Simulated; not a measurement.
# Convergence series on a (101) slab of BaTiO3 (cut from a parent of space group no. 99; 15 atoms in the cell)

```
CELL_PARAMETERS angstrom
      4.00474     0.00000     0.00000
      0.00000     5.74380     0.00000
      0.00000     0.00000    17.29730
ATOMIC_POSITIONS crystal
  Ba 0.50000 0.09457 0.37730
  Ba 0.50000 0.60844 0.54267
  Ba 0.50000 0.12231 0.70805
  Ti 0.00000 0.60357 0.38020
  Ti 0.00000 0.11744 0.54557
  Ti 0.00000 0.63131 0.71094
  O  0.50000 0.58516 0.37427
  O  0.00000 0.82822 0.29158
  O  0.00000 0.32039 0.28906
  O  0.50000 0.09903 0.53965
  O  0.00000 0.34209 0.45696
  O  0.00000 0.83426 0.45443
  O  0.50000 0.61290 0.70502
  O  0.00000 0.85597 0.62233
  O  0.00000 0.34813 0.61981
```

Computed with PBE, PAW files (plane waves).

The starting cell comes from a database of computed structures (which also holds hypothetical and non-ambient phases and stackings), without a prior relaxation at this level. The slab is cut from that crystal, and its faces are unrelaxed. Its lattice was rescaled in the plane by a random factor within 2.5 % of one. Spin polarisation is off, so a magnetic state, if there is one, cannot be reached. The two faces of this cut differ, and no dipole correction was used. In the base run, forces exceed 1 eV/Å. Without a gap this mesh is coarse (it stands for a supercell whose shortest in-plane vector is 16 Å).

Held fixed: basis.ecutwfc = 420 eV; kpoints.mp_grid.grid = 4 3 1; hamiltonian.xc = pbe; hamiltonian.pseudopotentials = {kind: paw} (the program's default PAW files); scf.occupations.method = cold; scf.occupations.width = 0.1 eV.

ΔF is the free energy per atom less that of the last row (28.0).

The series runs over vacuum between outermost atoms (Å) = 3.0; 4.0; 5.0; 6.0; 8.0; 10.0; 12.0; 15.0; 18.0; 22.0; 28.0.

### Question
From which setting on does the energy stay within 2 meV/atom of the last one?

### Answer
From vacuum between outermost atoms (Å) = 22.0 on; the one before it is off by 3.6 meV/atom. This is not convergence to 2 meV/atom: the energy still rises at the last setting, since the uncorrected dipoles of the slab's periodic images interact over a long range, and that falls off only slowly with the vacuum. A dipole correction is the better cure than more vacuum.

```csv
vacuum between outermost atoms (Å),ΔF (meV/atom),largest force (eV/Å),plane waves,iterations
3.0,-255.6,3.684,4641,26
4.0,-117.7,4.083,5091,33
5.0,-62.9,4.224,5567,34
6.0,-40.4,4.301,6023,32
8.0,-22.1,4.358,6909,27
10.0,-14.1,4.380,7807,28
12.0,-9.7,4.392,8727,29
15.0,-5.9,4.402,10065,35
18.0,-3.6,4.409,11435,34
22.0,-1.72,4.414,13259,37
28.0,0.00,4.419,15959,37
```

Left out of this page: 1 run of the series outside the window shown, repeating another row's setting, or not comparable.

Keys are those of the program.
